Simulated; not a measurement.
Take CdTe in the rock salt structure (space group Fm-3m, No. 225; a = 6.024 Å; a model cell; relaxed with 0.1 eV smearing) as the base. Axes: x, y, z lie along the cube axes.

Computed with PBE-D3(BJ), scalar-relativistic without spin-orbit coupling.

Strains are applied to the cell and any free atomic positions relax; under biaxial strain the out-of-plane vector relaxes too; under stress the whole cell relaxes.

One change was made to it. Results:

| quantity | base | after |
|---|---|---|
| shortest interatomic distance | 3.012 Å | 3.008 Å |
| energy relative to the base (free energy F) | 0 meV/atom | +0.2 meV/atom |

Problem. Which of these changes matches the shifts?
A. biaxial strain −4.89 %, plane normal [001], relaxed out of plane
B. uniaxial stress, 0.5 GPa tension along x
C. isotropic strain +0.82 %

Solution. B, uniaxial stress, 0.5 GPa tension along x. For comparison, the energy relative to the base in the other runs: biaxial strain −4.89 %, plane normal [001], relaxed out of plane gives +57 meV/atom; isotropic strain +0.82 % gives +2.7 meV/atom.

Stability under load was not tested beyond the relaxation. The base started in Pnma and relaxed to Fm-3m at this level. The final runs are not spin-polarised. This is not the structure that CdTe has at room temperature and ambient pressure.
